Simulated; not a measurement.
A working input for K2TbAgCl6 (Fm-3m, 10 atoms in the cell) (DFT, LDA (PW92), plane waves, default PAW files made with PBE):

Input:
```yaml
# K2TbAgCl6
crystal:
  lattice:
    - [0.00000000, 5.36786000, 5.36786000]
    - [5.36786000, 0.00000000, 5.36786000]
    - [5.36786000, 5.36786000, 0.00000000]
  atoms:
    - { symbol: K, position: [0.75000000, 0.75000000, 0.75000000] }
    - { symbol: K, position: [0.25000000, 0.25000000, 0.25000000] }
    - { symbol: Tb, position: [0.00000000, 0.00000000, 0.00000000], spin: 6.0 }
    - { symbol: Ag, position: [0.50000000, 0.50000000, 0.50000000] }
    - { symbol: Cl, position: [0.75421000, 0.24579000, 0.24579000] }
    - { symbol: Cl, position: [0.24579000, 0.75421000, 0.75421000] }
    - { symbol: Cl, position: [0.24579000, 0.75421000, 0.24579000] }
    - { symbol: Cl, position: [0.75421000, 0.24579000, 0.75421000] }
    - { symbol: Cl, position: [0.24579000, 0.24579000, 0.75421000] }
    - { symbol: Cl, position: [0.75421000, 0.75421000, 0.24579000] }
kpoints:
  mp_grid: { grid: [3, 3, 3] }
hamiltonian:
  xc: lda
  pseudopotentials: { kind: paw }
magnetization:
  spin_polarized: true
scf:
  occupations: { method: gaussian, width: 0.01 }
output:
  forces: true
  eigenvalues: true
  stress: true
```

The run converged in 20 iterations: free energy E − TS (on the zero of these files) -26465.5346 eV; pressure -3.26 GPa; largest force (vector length) 0.034 eV/Å; size of the cell's spin moment 6.00 μB. Each of these slips is then made, one at a time:

(1)
```diff
+  max_iter: 2
```

(2)
```diff
-    - { symbol: Tb, position: [0.00000000, 0.00000000, 0.00000000], spin: 6.0 }
+    - { symbol: Tb, position: [0.00000000, 0.00000000, 0.00000000] }
```

(3)
Cartesian positions (in Å) typed under `position`, which is read as fractional

Problem. How does each altered input end?

Solution. 
(1) An iteration limit that is too low. The run ended unconverged after 2 iterations.
```
did not converge after 2 iterations: dr2 = 4.85e0 (threshold 1.00e-7), under the density mixer `msr1`, which `scf.mixing.algorithm: auto` chose by the deck's other keys (type `scf.mixing.algorithm: msr1` to keep it); raise `scf.max_iter`, which need not help a stalled SCF, or adjust the mixing (`scf.mixing`) or, under a smearing, its width (`scf.oc [...]
```

(2) A spin-polarised run without starting moments. The run converged in 15 iterations, and against the sound input the free energy stays essentially unchanged (within 1 meV/atom), the pressure stays at -3.26 GPa, the largest force stays at 0.034 eV/Å and the size of the net moment stays at 0.60 μB/atom.

(3) Fractional and Cartesian coordinates mixed up. The run converged in 54 iterations without an error; against the sound input the free energy rises by 21.8 eV/atom, the pressure goes from -3.26 to 164.7 GPa, the largest force goes from 0.034 to 830.6 eV/Å and the size of the net moment goes from 0.60 to 0.14 μB/atom. Some atoms now sit far too close together, so these values only show that the structure is broken.

The starting cell comes from a database of computed structures (which also holds hypothetical and non-ambient phases and stackings), without a prior relaxation at this level. With one magnetic atom in the cell only a parallel order is possible. With U or open f shells several self-consistent states can exist. The f electrons are in the valence without U or exact exchange, which can misplace them near the Fermi level. Spin-orbit terms, which matter for f shells, are left out. In the base run, with a pressure of about -3 GPa the cell is away from its equilibrium volume at this level. The program's pressure includes its estimate of the finite-basis (Pulay) stress.

Left out of this page: 3 runs of the series with a known weakness of the program.
